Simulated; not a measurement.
Step 1 of the relaxation of H interstitial in zinc-blende BAs, charge −1: positions (Å) and forces (eV/Å). Calculation: PBE, PAW (plane waves to 420 eV). 2×2×2 shifted k-points, no spin polarisation. The relaxation began from the geometry relaxed at the charge before, with small random moves. Other starts of this defect can end lower.

```
65
Lattice="9.6190 0.0000 0.0000 0.0000 0.0000 -9.6190 0.0000 9.6190 0.0000" Properties=species:S:1:pos:R:3:forces:R:3 pbc="T T T"
B      0.0280    -0.0089    -0.0304   -0.0494   -0.1487   -0.2089
B     -0.1367     2.2090    -2.6164   -0.5316   -0.5791   -0.4130
B      2.4952     2.4116     0.0141    0.1462   -0.3185    0.5503
B      2.4373     0.0026    -2.3906   -0.1037   -0.0794   -0.8364
As     1.5318     3.8707    -0.9050    0.4752    1.6056    0.5033
As     1.2316     1.1271    -3.6969   -0.3171    0.2792    0.4683
As     3.6215     1.2108    -1.2525    0.2608   -0.1203    0.7859
As     3.6162     3.5646    -3.6257    0.0913    1.2267    0.2982
B      0.0304     4.8676     0.0487    0.2488   -0.2237    0.0284
B      0.0333     7.2039    -2.4226   -0.1647    0.2052    0.0380
B      2.4358     7.2184    -0.0100    0.1114    0.0264    0.0603
B      2.4811     4.8837    -2.3927    0.0454   -0.4487   -0.1325
As     1.2548     8.4093    -1.2445   -0.4193    0.0434    0.5853
As     1.2246     6.0312    -3.6020    0.1376   -0.7016   -0.3118
As     3.6761     6.0449    -1.2070   -0.0466   -0.1830   -0.0342
As     3.6310     8.4115    -3.6211    0.1594    0.0579    0.1000
B      0.0188    -0.0428    -4.8552    0.1562    0.0152   -0.1092
B      0.0251     2.3997    -7.2317    0.2336   -0.2588   -0.0730
B      2.4457     2.4162    -4.8068   -0.2831   -0.7250   -0.3627
B      2.4339    -0.0018    -7.2332   -0.1229   -0.0316    0.0019
As     1.2619     3.5796    -6.0244   -0.4687    0.3987    0.0862
As     1.2245     1.1744    -8.4613    0.2468    0.4375    0.1746
As     3.6318     1.1961    -6.0278    0.1251    0.1019    0.0412
As     3.6852     3.6037    -8.3871   -0.3131   -0.1233   -0.2987
B      0.0316     4.7904    -4.8208    0.1182    0.0080    0.0652
B      0.0231     7.2241    -7.2121    0.0648    0.1045    0.1308
B      2.4282     7.2077    -4.8138   -0.0199    0.0708   -0.0404
B      2.4391     4.8107    -7.2090    0.0915   -0.0705   -0.1446
As     1.2331     8.4007    -6.0344   -0.0996    0.0587    0.0067
As     1.2364     6.0485    -8.3828   -0.1228   -0.2734   -0.3224
As     3.6352     6.0069    -6.0126    0.0371   -0.0196    0.0683
As     3.6437     8.4203    -8.4231   -0.0872    0.0160   -0.1808
B      4.8435    -0.0037    -0.0174   -0.1660    0.1281   -0.1685
B      4.8082     2.4178    -2.4237    0.4625   -0.3390   -0.0749
B      7.2506     2.3935    -0.0316   -0.0591   -0.0863    0.1387
B      7.2167    -0.0355    -2.4256   -0.0552    0.0069    0.1121
As     6.0471     3.5953    -1.2195   -0.0959    0.1597    0.0411
As     6.0252     1.1907    -3.6261   -0.0065    0.0679    0.0076
As     8.3933     1.1473    -1.2340    0.3116    0.0545   -0.3263
As     8.3984     3.5802    -3.6668    0.1739   -0.1477   -0.0243
B      4.8591     4.8069    -0.0053   -0.0704   -0.0212   -0.0582
B      4.8583     7.2253    -2.4267    0.0015    0.0663    0.1049
B      7.2514     7.2035    -0.0133   -0.0153    0.0443   -0.0315
B      7.2467     4.7934    -2.4218    0.0509    0.0105   -0.0394
As     6.0377     8.3994    -1.2145    0.0612    0.0915   -0.1019
As     6.0417     6.0065    -3.6170   -0.0562   -0.1429   -0.0227
As     8.4545     6.0018    -1.2167   -0.0588   -0.1253    0.0771
As     8.4367     8.3959    -3.6327    0.0123    0.0481    0.1210
B      4.8306    -0.0116    -4.8323   -0.0851    0.0354    0.0636
B      4.8600     2.3962    -7.2037    0.0408   -0.0572   -0.0024
B      7.2175     2.3878    -4.8560   -0.0726    0.1826    0.1277
B      7.2446    -0.0140    -7.2403   -0.0367    0.0978   -0.0143
As     6.0323     3.5999    -6.0314    0.1681   -0.0335    0.0935
As     6.0398     1.1952    -8.4300    0.0855    0.0825   -0.0576
As     8.4353     1.1907    -6.0367    0.1120   -0.0355   -0.0219
As     8.4518     3.5910    -8.4339   -0.0983    0.3073   -0.1081
B      4.8356     4.7953    -4.8223   -0.0607   -0.0983    0.1265
B      4.8418     7.2031    -7.2310   -0.0353    0.0616    0.0993
B      7.2349     7.1951    -4.8268    0.0845   -0.0213   -0.0102
B      7.2495     4.7992    -7.2238   -0.0180   -0.0545   -0.0591
As     6.0434     8.4116    -6.0273   -0.0340   -0.1091   -0.0458
As     6.0479     6.0058    -8.4277    0.2011   -0.0643    0.0006
As     8.4532     6.0028    -6.0195   -0.0315   -0.0490   -0.0693
As     8.4524     8.4154    -8.4313    0.0044   -0.1276   -0.0688
H      0.5659     2.8838    -1.9267   -0.3139   -0.2831   -0.3325
```

The cell's energy here lies 0.35 eV above the relaxed end, reached after 7 steps.
